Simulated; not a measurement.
InGaP2 (R3m, No. 160; start mp-1223642) was calculated with PBE0 form with 35 % exact exchange (plane waves, PAW).

Settings: plane-wave cutoff 460 eV, 8×8×8 k mesh, Fermi–Dirac smearing 0.01 eV, scalar-relativistic PAW data made under PBE.

Cell (relaxed with PBEsol):

```
GaInP2
1.0
    1.99944     1.15438     6.56147
   -1.99944     1.15438     6.56147
    0.00000    -2.30876     6.56147
In Ga P
1 1 2
Cartesian
  0.00000   0.00000   9.82829
  0.00000   0.00000  19.68327
  0.00000   0.00000  17.33483
  0.00000   0.00000   7.28608
```

### Question
Estimate the band gap that the calculation returns.

### Answer

* **band gap**: 2.76 eV (on the SCF k mesh)

Note: cell and atoms aren't relaxed at this level (largest force 0.07 eV/Å).

Spin–orbit coupling is not included.

Static lattice: no zero-point or thermal effects.

The result took very roughly 18 core-minutes.

A start named mp-… is a Materials Project structure, which can be a computed phase never made.
